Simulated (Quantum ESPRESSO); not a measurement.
## A self-consistent single point of Mg9Si5 (R32, 28 atoms in the cell) with Quantum ESPRESSO

Method: LDA (PZ), GBRV 1.5 ultrasoft (LDA) pseudopotentials (plane waves; Quantum ESPRESSO).

Input as run:

```fortran
&control
    calculation = 'scf'
    prefix = 'mg9si5'
    outdir = './tmp'
    pseudo_dir = './'
    tprnfor = .true.
    tstress = .true.
/
&system
    ibrav = 0
    nat = 28
    ntyp = 2
    ecutwfc = 40
    ecutrho = 200
    occupations = 'smearing'
    smearing = 'cold'
    degauss = 0.0147
/
&electrons
    conv_thr = 1.0d-9
/
ATOMIC_SPECIES
Mg    24.3050  mg_lda_v1.4.uspp.F.UPF
Si    28.0850  si_lda_v1.uspp.F.UPF
CELL_PARAMETERS bohr
   6.784825479     3.917220817    23.211953854
  -6.784825479     3.917220817    23.211953854
   0.000000000    -7.834441634    23.211953854
ATOMIC_POSITIONS crystal
Mg    0.093070000    0.858670000    0.382170000
Mg    0.382170000    0.093070000    0.858670000
Mg    0.858670000    0.382170000    0.093070000
Mg    0.617830000    0.141330000    0.906930000
Mg    0.141330000    0.906930000    0.617830000
Mg    0.906930000    0.617830000    0.141330000
Mg    0.248035000    0.500000000    0.751965000
Mg    0.751965000    0.248035000    0.500000000
Mg    0.500000000    0.751965000    0.248035000
Mg    0.357140000    0.555840000    0.925230000
Mg    0.925230000    0.357140000    0.555840000
Mg    0.555840000    0.925230000    0.357140000
Mg    0.074770000    0.444160000    0.642860000
Mg    0.444160000    0.642860000    0.074770000
Mg    0.642860000    0.074770000    0.444160000
Mg    0.000000000    0.743925000    0.256075000
Mg    0.256075000    0.000000000    0.743925000
Mg    0.743925000    0.256075000    0.000000000
Si    0.669410000    0.669410000    0.669410000
Si    0.330590000    0.330590000    0.330590000
Si    0.557797000    0.557797000    0.557797000
Si    0.442203000    0.442203000    0.442203000
Si    0.832280000    0.832280000    0.832280000
Si    0.167720000    0.167720000    0.167720000
Si    0.764400000    0.764400000    0.764400000
Si    0.235600000    0.235600000    0.235600000
Si    0.944190000    0.944190000    0.944190000
Si    0.055810000    0.055810000    0.055810000
K_POINTS automatic
3 3 3  0 0 0
```

The program printed (abridged):

```
     Message from routine setup:
     using ibrav=0 with symmetry is DISCOURAGED, use correct ibrav instead
     G-vector sticks info
     --------------------
     sticks:   dense  smooth     PW     G-vecs:    dense   smooth      PW
     Sum        5083    4077   1133               176751   126705   18589

     bravais-lattice index     =            0
     lattice parameter (alat)  =      24.4984  a.u.
     unit-cell volume          =    3701.5164 (a.u.)^3
     number of atoms/cell      =           28
     number of atomic types    =            2
     number of electrons       =       220.00
     number of Kohn-Sham states=          132
     kinetic-energy cutoff     =      40.0000  Ry
     charge density cutoff     =     200.0000  Ry
     scf convergence threshold =      1.0E-09
     mixing beta               =       0.7000
     number of iterations used =            8  plain     mixing
     Exchange-correlation= SLA  PZ   NOGX NOGC
                           (   1   1   0   0   0   0   0)

     crystal axes: (cart. coord. in units of alat)
               a(1) = (   0.276949   0.159897   0.947487 )
               a(2) = (  -0.276949   0.159897   0.947487 )
               a(3) = (   0.000000  -0.319794   0.947487 )

     reciprocal axes: (cart. coord. in units 2 pi/alat)
               b(1) = (  1.805384  1.042339  0.351808 )
               b(2) = ( -1.805384  1.042339  0.351808 )
               b(3) = (  0.000000 -2.084678  0.351808 )

     ./mg_lda_v1.4.uspp.F.UPF
     Pseudo is Ultrasoft, Zval = 10.0
     Using radial grid of  821 points,  7 beta functions with:
     Q(r) pseudized with  8 coefficients,  rinner =    1.200   1.200   1.200
                                                       1.200   1.200

     ./si_lda_v1.uspp.F.UPF
     Pseudo is Ultrasoft + core correction, Zval =  4.0
     Using radial grid of  899 points,  6 beta functions with:
   [... lines left out ...]
   [... 17 lines left out ...]
        24        Si     tau(  24) = (   0.0000000   0.0000000   0.4767377  )
        25        Si     tau(  25) = (   0.0000000   0.0000000   2.1727777  )
        26        Si     tau(  26) = (   0.0000000   0.0000000   0.6696840  )
        27        Si     tau(  27) = (   0.0000000   0.0000000   2.6838239  )
        28        Si     tau(  28) = (   0.0000000   0.0000000   0.1586378  )

     number of k points=     6  Marzari-Vanderbilt smearing, width (Ry)=  0.0147
                       cart. coord. in units 2pi/alat
        k(    1) = (   0.0000000   0.0000000   0.0000000), wk =   0.0740741
        k(    2) = (   0.0000000  -0.6948927   0.1172692), wk =   0.4444444
        k(    3) = (  -0.6017948  -0.3474464   0.2345385), wk =   0.4444444
        k(    4) = (  -0.6017948   1.0423391  -0.0000000), wk =   0.4444444
        k(    5) = (   0.0000000   0.0000000   0.3518077), wk =   0.1481481
        k(    6) = (   0.0000000   1.3897854   0.1172692), wk =   0.4444444

     Dense  grid:   176751 G-vectors     FFT dimensions: ( 120, 120, 120)

     Smooth grid:   126705 G-vectors     FFT dimensions: ( 100, 100, 100)

     Initial potential from superposition of free atoms

     starting charge     214.5903, renormalised to     220.0000
     Self-consistent Calculation

     iteration #  1     ecut=    40.00 Ry     beta= 0.70
     Davidson diagonalization with overlap
     ethr =  1.00E-02,  avg # of iterations =  6.3

     WARNING: integrated charge=   220.00039425, expected=   220.00000000

     total energy              =   -2346.44431514 Ry
     estimated scf accuracy    <       3.73831258 Ry

     iteration #  2     ecut=    40.00 Ry     beta= 0.70
     Davidson diagonalization with overlap
     ethr =  1.70E-03,  avg # of iterations =  2.8

     WARNING: integrated charge=   220.00021001, expected=   220.00000000

     total energy              =   -2347.39700231 Ry
     estimated scf accuracy    <       1.14028039 Ry

     iteration #  3     ecut=    40.00 Ry     beta= 0.70
     Davidson diagonalization with overlap
     ethr =  5.18E-04,  avg # of iterations =  4.0

     WARNING: integrated charge=   220.00014991, expected=   220.00000000

     total energy              =   -2347.50371277 Ry
     estimated scf accuracy    <       0.61646541 Ry

   [... 9 blocks of this kind left out ...]

     iteration # 13     ecut=    40.00 Ry     beta= 0.70
     Davidson diagonalization with overlap
     ethr =  5.92E-12,  avg # of iterations =  3.3

     total energy              =   -2347.66989823 Ry
     estimated scf accuracy    <          2.3E-09 Ry

     iteration # 14     ecut=    40.00 Ry     beta= 0.70
     Davidson diagonalization with overlap
     ethr =  1.05E-12,  avg # of iterations =  3.0
     End of self-consistent calculation

          k = 0.0000 0.0000 0.0000 ( 15833 PWs)   bands (ev):

   -69.0568 -69.0568 -69.0567 -69.0567 -69.0566 -69.0566 -68.8290 -68.8289
   -68.8284 -68.8284 -68.8284 -68.8284 -68.7763 -68.7753 -68.7753 -68.6983
   -68.6975 -68.6975 -36.4998 -36.4998 -36.4998 -36.4998 -36.4990 -36.4989
   -36.4881 -36.4877 -36.4875 -36.4875 -36.4869 -36.4869 -36.4792 -36.4791
   -36.4768 -36.4768 -36.4768 -36.4768 -36.2763 -36.2763 -36.2757 -36.2757
   -36.2753 -36.2753 -36.2670 -36.2669 -36.2668 -36.2668 -36.2647 -36.2647
   -36.2600 -36.2574 -36.2553 -36.2553 -36.2542 -36.2542 -36.2233 -36.2233
   -36.2228 -36.2140 -36.2106 -36.2106 -36.2072 -36.2005 -36.2005 -36.1446
   -36.1432 -36.1432 -36.1405 -36.1352 -36.1352 -36.1294 -36.1281 -36.1281
    -3.3547  -2.4775  -2.3970  -1.6472  -1.2060  -1.0576  -0.8196  -0.4439
    -0.2313   0.4002   2.0078   2.0078   2.0608   2.1261   2.1261   2.2633
     2.3526   2.3526   2.4499   2.4499   2.9749   3.2857   3.2857   3.9355
     3.9355   3.9540   3.9540   4.2484   4.3943   4.9356   5.0539   5.0539
     5.7219   5.8434   6.1374   6.1374   6.1767   6.1767   6.7830   6.9789
     6.9789   7.9893   8.2805   8.2805   8.4161   8.4161   8.7891   8.8165
     8.9914   8.9914   9.1038   9.1038   9.4478   9.5422   9.5422   9.8891
     9.8891  10.2180  10.4147  10.4150

          k = 0.0000-0.6949 0.1173 ( 15807 PWs)   bands (ev):

   -69.0568 -69.0568 -69.0567 -69.0567 -69.0567 -69.0566 -68.8290 -68.8289
   -68.8284 -68.8284 -68.8284 -68.8284 -68.7764 -68.7753 -68.7753 -68.6983
   -68.6975 -68.6975 -36.4998 -36.4998 -36.4997 -36.4997 -36.4991 -36.4990
   -36.4881 -36.4878 -36.4875 -36.4874 -36.4870 -36.4869 -36.4789 -36.4788
   -36.4772 -36.4771 -36.4768 -36.4768 -36.2764 -36.2763 -36.2757 -36.2756
   -36.2754 -36.2753 -36.2670 -36.2669 -36.2668 -36.2663 -36.2653 -36.2647
   -36.2594 -36.2580 -36.2554 -36.2550 -36.2544 -36.2543 -36.2234 -36.2234
   -36.2226 -36.2140 -36.2106 -36.2106 -36.2072 -36.2005 -36.2005 -36.1445
   -36.1432 -36.1432 -36.1405 -36.1352 -36.1351 -36.1293 -36.1281 -36.1281
    -3.0397  -2.4433  -2.1129  -1.7722  -1.4610  -1.4248  -1.1105  -0.8462
   [... lines left out ...]
     the Fermi energy is     6.4265 ev
!    total energy              =   -2347.66989823 Ry
   [... lines left out ...]

     convergence has been achieved in  14 iterations

     Forces acting on atoms (cartesian axes, Ry/au):

     atom    1 type  1   force =     0.00082609   -0.00044437   -0.00079617
     atom    2 type  1   force =    -0.00002821    0.00093759   -0.00079617
     atom    3 type  1   force =    -0.00079788   -0.00049323   -0.00079617
     atom    4 type  1   force =    -0.00079788    0.00049323    0.00079617
     atom    5 type  1   force =     0.00082609    0.00044437    0.00079617
     atom    6 type  1   force =    -0.00002821   -0.00093759    0.00079617
   [... 17 lines left out ...]
     atom   24 type  2   force =     0.00000000    0.00000000   -0.00245330
     atom   25 type  2   force =     0.00000000    0.00000000    0.00312177
     atom   26 type  2   force =     0.00000000   -0.00000000   -0.00312177
     atom   27 type  2   force =     0.00000000    0.00000000    0.00161227
     atom   28 type  2   force =     0.00000000    0.00000000   -0.00161227

     Total force =     0.010079     Total SCF correction =     0.000068

          total   stress  (Ry/bohr**3)                   (kbar)     P=      -29.65
  -0.00019785   0.00000000   0.00000000          -29.10        0.00        0.00
   0.00000000  -0.00019785  -0.00000000            0.00      -29.10       -0.00
   0.00000000  -0.00000000  -0.00020893            0.00       -0.00      -30.74

   JOB DONE.
```

The run converged in 14 iterations.

The starting cell comes from a database of computed structures (which also holds hypothetical and non-ambient phases and stackings), without a prior relaxation at this level.

Cost on one core of a shared machine: roughly 20 min.
